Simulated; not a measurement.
**GeS₂ (model structure, started from the rutile type, P4₂/mnm, No. 136, 6 atoms in the cell): properties by level of theory**

```csv
level (code),equilibrium lattice constant a (Å),lattice parameter c (Å),enthalpy of formation (eV/atom)
PBE,5.991,3.477,0.010
PBEsol,5.782,3.496,-0.063
PBE-D3(BJ),5.782,3.515,-0.073
```

The program's density-functional and Hartree–Fock values are scalar-relativistic unless marked +SOC, with PAW data made under PBE.

A model structure was made by putting elements into a prototype or built by hand; it is no filed structure, need not be a known phase, and can be a saddle point held by its symmetry.

The program is a first-principles code.
